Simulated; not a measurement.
Refining one setting for CdI2 (P6_3mc, 6 atoms in the cell)

```xyz
6
Lattice="4.3189 0.0000 0.0000 -2.1595 3.7403 0.0000 0.0000 0.0000 14.7305" Properties=species:S:1:pos:R:3 pbc="T T T"
Cd     0.0000     2.4935     7.3659
Cd     2.1595     1.2468     0.0006
I      0.0000     0.0000     9.1019
I      0.0000     0.0000     1.7366
I      2.1595     1.2468     5.6282
I      0.0000     2.4935    12.9935
```

Method of the run: PBE0, default PAW files made with PBE (plane waves).

The starting cell comes from a database of computed structures (which also holds hypothetical and non-ambient phases and stackings), without a prior relaxation at this level. Its lattice was rescaled by a random factor within 2.5 % of one. Spin-orbit coupling is off. The program's pressure includes its estimate of the finite-basis (Pulay) stress.

Held fixed: basis.ecutwfc = 30.9 Ry; hamiltonian.xc = pbe0; hamiltonian.pseudopotentials = {kind: paw} (the program's default PAW files); scf.occupations.method = gaussian; scf.occupations.width = 0.0037 Ry.

One setting was refined from run 1 to run 4; energies are per atom, relative to the last run.

| run | ΔF (meV/atom) | pressure (GPa) | largest force (eV/Å) | gap on the mesh (eV) | k-points | iterations |
|---|---|---|---|---|---|---|
| 1 | 2290.1 | 14.25 | 1.032 | 4.148 | 1 | 19 |
| 2 | 251.6 | 1.48 | 0.251 | 4.023 | 2 | 18 |
| 3 | 28.7 | -0.41 | 0.244 | 4.131 | 3 | 17 |
| 4 | 0.00 | -0.75 | 0.245 | 3.965 | 4 | 16 |

The k-points column counts the points left after symmetry. Which k-point grids could the four runs have used?

This is not unique; one that fits is kpoints.mp_grid.grid, over 1 1 1, 2 2 1, 3 3 1, 4 4 1.

Keys are those of the program.
